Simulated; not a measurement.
# Generalised stacking-fault line: Mo (bcc), {123} plane, cut in the gap of 0.84 Å, slip along 1/2<111>

Computed with PBE (plane waves to 420 eV, PAW).

One fault in a tilted periodic cell of 28 layers (23.655 Å high, held); atoms relax along the normal alone, which with the held height raises the peaks somewhat. Slip vector 2.738 Å long. k-points: Γ-centred 17×6×2 mesh; occupations: Fermi-Dirac, 0.10 eV; spin polarisation not allowed. No spin-orbit coupling.

| fraction of slip | γ (mJ/m²) |
|---|---|
| 0.000 | 0 |
| 0.083 | 175 |
| 0.167 | 571 |
| 0.250 | 950 |
| 0.333 | 1203 |
| 0.417 | 1356 |
| 0.500 | 1451 |
| 0.583 | 1466 |
| 0.667 | 1337 |
| 0.750 | 1035 |
| 0.833 | 599 |
| 0.917 | 180 |

highest fault energy on the line: 1470 mJ/m² at 0.58 of the slip
inner minima (faults that can rest on this line): none on the points computed
steepest rise (ideal shear stress of rigid slip, from neighbouring points): 17 GPa
pressure of the held cell at the peak: 1.29 GPa
